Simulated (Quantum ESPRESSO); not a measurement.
# Quantum ESPRESSO run on La₄Bi₂O₉ (P1, 15 atoms in the cell): self-consistent single point

Computed with PBEsol, SSSP 1.1.2 efficiency (PBE) pseudopotentials (plane waves; Quantum ESPRESSO).

Input as run:

```fortran
&control
  calculation = 'scf'
  prefix = 'pwscf'
  outdir = './tmp'
  pseudo_dir = './'
  verbosity = 'high'
  tprnfor = .true.
  tstress = .true.
/
&system
  ibrav = 0
  nat = 15
  ntyp = 3
  ecutwfc = 55
  ecutrho = 440
  occupations = 'smearing'
  smearing = 'gauss'
  degauss = 0.00147
  input_dft = 'pbesol'
/
&electrons
  conv_thr = 1.0d-10
/
ATOMIC_SPECIES
La   138.9055  La.GGA-PBE-paw-v1.0.UPF
Bi   208.9804  Bi_pbe_v1.uspp.F.UPF
O     15.9990  O.pbe-n-kjpaw_psl.0.1.UPF
ATOMIC_POSITIONS bohr
La    5.1741935912    5.6346952339    0.0238507876
La   -0.3086042869    5.6235341632    4.8851050735
La    4.6933187265    5.6904430681   10.5702053157
La    4.7160871963    0.1210831343    4.6876735536
Bi    9.9868681631   10.9297455198    0.2830624727
Bi    0.1263550461   -0.5897838329   10.0605603605
O     7.7859963420    8.5212028038    2.7776229770
O     2.3369103177    2.9462608258    2.4347679047
O     8.0837146841    7.5103100892    8.6056623146
O     7.8052690977    2.8761315989    2.5253677716
O     2.3785092444    2.6882761931    8.1362655634
O     2.0934064031    8.4172329604    1.8605270662
O     2.2283269985    8.3757905441    7.5163107153
O     6.4692626123    3.3407068699   13.8723799903
O     2.6387741234   -2.1798121123   12.9347459013
K_POINTS automatic
3 3 2  0 0 0
CELL_PARAMETERS angstrom
   5.8489600000     0.0000000000     0.0000000000
  -0.1330210000     5.8531490000     0.0000000000
  -0.5674300000    -2.8573550000     8.7647870000
```

Output, abridged:

```
     file O.pbe-n-kjpaw_psl.0.1.UPF: wavefunction(s)  2P renormalized
     G-vector sticks info
     --------------------
     sticks:   dense  smooth     PW     G-vecs:    dense   smooth      PW
     Sum        4269    2139    585               315593   111525   16069

     bravais-lattice index     =            0
     lattice parameter (alat)  =      11.0529  a.u.
     unit-cell volume          =    2024.9122 (a.u.)^3
     number of atoms/cell      =           15
     number of atomic types    =            3
     number of electrons       =       128.00
     number of Kohn-Sham states=           77
     kinetic-energy cutoff     =      55.0000  Ry
     charge density cutoff     =     440.0000  Ry
     scf convergence threshold =      1.0E-10
     mixing beta               =       0.7000
     number of iterations used =            8  plain     mixing
     Exchange-correlation= PBESOL
                           (   1   4  10   8   0   0   0)

     crystal axes: (cart. coord. in units of alat)
               a(1) = (   1.000000   0.000000   0.000000 )
               a(2) = (  -0.022743   1.000716   0.000000 )
               a(3) = (  -0.097014  -0.488524   1.498521 )

     reciprocal axes: (cart. coord. in units 2 pi/alat)
               b(1) = (  1.000000  0.022726  0.072149 )
               b(2) = ( -0.000000  0.999284  0.325771 )
               b(3) = (  0.000000 -0.000000  0.667325 )

     ./La.GGA-PBE-paw-v1.0.UPF
     Pseudo is Projector augmented-wave + core cor, Zval = 11.0
     Shape of augmentation charge: BESSEL
     Using radial grid of 1101 points,  8 beta functions with:
     Q(r) pseudized with 0 coefficients

     ./Bi_pbe_v1.uspp.F.UPF
     Pseudo is Ultrasoft + core correction, Zval = 15.0
     Using radial grid of  899 points,  6 beta functions with:
     Q(r) pseudized with  6 coefficients,  rinner =    1.000   1.000   1.000
   [... lines left out ...]
        15        O      tau(  15) = (  0.3186900  0.1841600  0.7809400  )

     number of k points=    10  Gaussian smearing, width (Ry)=  0.0015
                       cart. coord. in units 2pi/alat
        k(    1) = (   0.0000000   0.0000000   0.0000000), wk =   0.1111111
        k(    2) = (   0.0000000   0.0000000  -0.3336624), wk =   0.1111111
        k(    3) = (   0.0000000   0.3330948   0.1085902), wk =   0.2222222
        k(    4) = (   0.0000000   0.3330948  -0.2250722), wk =   0.2222222
        k(    5) = (   0.3333333   0.0075755   0.0240495), wk =   0.2222222
        k(    6) = (   0.3333333   0.0075755  -0.3096129), wk =   0.2222222
        k(    7) = (   0.3333333   0.3406702   0.1326397), wk =   0.2222222
        k(    8) = (   0.3333333   0.3406702  -0.2010227), wk =   0.2222222
        k(    9) = (   0.3333333  -0.3255193  -0.0845407), wk =   0.2222222
        k(   10) = (   0.3333333  -0.3255193  -0.4182031), wk =   0.2222222

     Dense  grid:   315593 G-vectors     FFT dimensions: (  75,  75, 120)

     Smooth grid:   111525 G-vectors     FFT dimensions: (  54,  54,  90)

     Initial potential from superposition of free atoms

     starting charge     125.9658, renormalised to     128.0000

     negative rho (up, down):  8.400E-02 0.000E+00
     Self-consistent Calculation

     iteration #  1     ecut=    55.00 Ry     beta= 0.70
     Davidson diagonalization with overlap

---- Real-time Memory Report at c_bands before calling an iterative solver
          2826 MiB given to the printing process from OS
           369 MiB allocation reported by mallinfo(arena+hblkhd)
------------------
     ethr =  1.00E-02,  avg # of iterations =  2.0

     negative rho (up, down):  7.745E-02 0.000E+00

     total energy              =   -2546.42900699 Ry
     estimated scf accuracy    <       4.02694944 Ry

     iteration #  2     ecut=    55.00 Ry     beta= 0.70
     Davidson diagonalization with overlap

---- Real-time Memory Report at c_bands before calling an iterative solver
          3088 MiB given to the printing process from OS
           424 MiB allocation reported by mallinfo(arena+hblkhd)
------------------
     ethr =  3.15E-03,  avg # of iterations =  5.9

     negative rho (up, down):  8.097E-02 0.000E+00

     total energy              =   -2545.66944052 Ry
   [... lines left out ...]
     estimated scf accuracy    <       0.28354326 Ry

   [... 18 blocks of this kind left out ...]

     iteration # 22     ecut=    55.00 Ry     beta= 0.70
     Davidson diagonalization with overlap

---- Real-time Memory Report at c_bands before calling an iterative solver
          3111 MiB given to the printing process from OS
           452 MiB allocation reported by mallinfo(arena+hblkhd)
------------------
     ethr =  3.03E-13,  avg # of iterations =  5.6

     negative rho (up, down):  8.230E-02 0.000E+00

     total energy              =   -2548.72422936 Ry
     estimated scf accuracy    <          3.0E-10 Ry

     iteration # 23     ecut=    55.00 Ry     beta= 0.70
     Davidson diagonalization with overlap

---- Real-time Memory Report at c_bands before calling an iterative solver
          3111 MiB given to the printing process from OS
           452 MiB allocation reported by mallinfo(arena+hblkhd)
------------------
     ethr =  2.38E-13,  avg # of iterations =  2.0

     negative rho (up, down):  8.230E-02 0.000E+00
     End of self-consistent calculation

          k = 0.0000 0.0000 0.0000 ( 13923 PWs)   bands (ev):

   -22.8927 -22.8068 -22.7661 -22.6957 -14.8250 -14.7190 -14.6714 -14.6519
   -14.6445 -14.5981 -14.5913 -14.5609 -14.4943 -14.4858 -10.5345 -10.1529
    -9.9593  -9.6659  -9.4518  -9.3003  -8.8060  -8.7366  -8.5406  -6.7507
    -6.7244  -6.7034  -6.5629  -6.4709  -6.4177  -5.8740  -5.7780  -5.5931
    -5.4974  -5.1688  -4.7699  -1.8188  -1.5787   3.5618   3.7008   3.8401
     4.0317   4.1071   4.2268   4.6747   4.8387   4.9142   5.2594   5.4090
     5.4312   5.5515   5.6871   5.8001   5.9341   6.0260   6.0738   6.1646
     6.2674   6.2934   6.3455   6.5597   6.5902   6.6221   6.6689   6.8579
    10.1566  10.2249  10.8554  11.3210  11.5553  11.5928  11.6654  11.8784
    11.9406  12.0319  12.0510  12.0545  12.1163

     occupation numbers
     1.0000   1.0000   1.0000   1.0000   1.0000   1.0000   1.0000   1.0000
     1.0000   1.0000   1.0000   1.0000   1.0000   1.0000   1.0000   1.0000
     1.0000   1.0000   1.0000   1.0000   1.0000   1.0000   1.0000   1.0000
     1.0000   1.0000   1.0000   1.0000   1.0000   1.0000   1.0000   1.0000
     1.0000   1.0000   1.0000   1.0000   1.0000   1.0000   1.0000   1.0000
     1.0000   1.0000   1.0000   1.0000   1.0000   1.0000   1.0000   1.0000
     1.0000   1.0000   1.0000   1.0000   1.0000   1.0000   1.0000   1.0000
     1.0000   1.0000   1.0000   1.0000   1.0000   1.0000   1.0000   1.0000
     0.0000   0.0000   0.0000   0.0000   0.0000   0.0000   0.0000   0.0000
     0.0000   0.0000   0.0000   0.0000   0.0000

          k = 0.0000 0.0000-0.3337 ( 13924 PWs)   bands (ev):

   -22.8865 -22.8216 -22.7580 -22.6953 -14.8250 -14.7190 -14.6715 -14.6519
   -14.6444 -14.5981 -14.5913 -14.5609 -14.4943 -14.4858 -10.4818 -10.2090
    -9.9671  -9.7501  -9.3333  -9.2727  -8.8912  -8.7047  -8.5536  -6.7960
    -6.7433  -6.5927  -6.5407  -6.4108  -6.3638  -6.0353  -5.8194  -5.6441
    -5.4839  -5.1258  -4.7443  -1.7112  -1.6801   3.5946   3.6708   3.7323
     4.0199   4.1589   4.4084   4.6688   4.7547   4.8513   5.2477   5.3876
   [... lines left out ...]
     the Fermi energy is     7.9032 ev
!    total energy              =   -2548.72422936 Ry
   [... lines left out ...]
     atom    4 type  1   force =    -0.00436401    0.00006944   -0.00598886
     atom    5 type  2   force =    -0.00776979   -0.01020319    0.01345691
     atom    6 type  2   force =     0.01843559   -0.01499755   -0.00884925
     atom    7 type  3   force =     0.00434757    0.00326038   -0.00382816
     atom    8 type  3   force =     0.00010567    0.00006132    0.00230030
     atom    9 type  3   force =     0.00620991   -0.00217370    0.00281866
     atom   10 type  3   force =    -0.00015299   -0.00109282   -0.00455002
     atom   11 type  3   force =     0.00187303   -0.00109766   -0.00119900
     atom   12 type  3   force =    -0.00141424    0.00040607    0.00422024
     atom   13 type  3   force =    -0.00416619    0.00502145    0.00487812
     atom   14 type  3   force =    -0.00747261    0.00719540    0.00674901
     atom   15 type  3   force =    -0.00362697    0.00577016   -0.00926866

     Total force =     0.040199     Total SCF correction =     0.000010

     negative rho (up, down):  8.230E-02 0.000E+00
          total   stress  (Ry/bohr**3)                   (kbar)     P=      -39.46
  -0.00026632  -0.00001041  -0.00000568          -39.18       -1.53       -0.84
  -0.00001041  -0.00027482  -0.00000714           -1.53      -40.43       -1.05
  -0.00000568  -0.00000714  -0.00026361           -0.84       -1.05      -38.78

   JOB DONE.
```

The run converged in 23 iterations.

The starting cell comes from a database of computed structures (which also holds hypothetical and non-ambient phases and stackings), without a prior relaxation at this level. With a pressure of about -4 GPa the cell is away from its equilibrium volume at this level.

Cost on one core of a shared machine: roughly 20 min.
